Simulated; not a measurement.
**A computed series for PbTiO3: carrier doping**

Consider PbTiO3 (space group P4mm, No. 99).

```yaml
crystal:
  lattice:
    - [3.84192, 0.00000, 0.00000]
    - [0.00000, 3.84192, 0.00000]
    - [0.00000, 0.00000, 4.48707]
  atoms:
    - { symbol: Ti, position: [0.50000, 0.50000, 0.47506] }
    - { symbol: Pb, position: [0.00000, 0.00000, 0.02361] }
    - { symbol: O, position: [0.50000, 0.50000, 0.86311] }
    - { symbol: O, position: [0.50000, 0.00000, 0.37211] }
    - { symbol: O, position: [0.00000, 0.50000, 0.37211] }
```

Carriers are added at fixed cell with a uniform background; the Fermi–Dirac width is that of 300 K.

All numbers come from Kohn–Sham DFT with the r2SCAN functional, run with PAW and 500 eV plane waves, no SOC.

Notes on the quantities. Fermi level from band edge: Fermi level relative to the doped band's edge (positive inside the band; to 0.05 eV).

```tsv
variant	gap between the host's bands	Fermi level from band edge	largest internal atomic displacement
undoped	2.15 eV	–	–
electrons 3.0×10^21 cm⁻³	2.39 eV	+0.35 eV	0.012 Å
electrons 7.0×10^21 cm⁻³	2.68 eV	+0.60 eV	0.030 Å
electrons 1.0×10^22 cm⁻³	2.81 eV	+0.65 eV	0.046 Å
electrons 2.0×10^22 cm⁻³	2.77 eV	+1.00 eV	0.106 Å
holes 3.0×10^21 cm⁻³	2.11 eV	+0.60 eV	0.022 Å
holes 7.0×10^21 cm⁻³	2.05 eV	+0.80 eV	0.050 Å
holes 1.0×10^22 cm⁻³	1.99 eV	+0.90 eV	0.071 Å
holes 2.0×10^22 cm⁻³	1.78 eV	+1.25 eV	0.147 Å
```

Charged cell with a jellium background: band edges are those of the host's band count, energies are not comparable with the neutral cell, and many-body gap narrowing is missing. With Pb present, leaving out spin-orbit coupling can change the band edges. No phonon test of stability was made. All final runs are without spin polarisation.
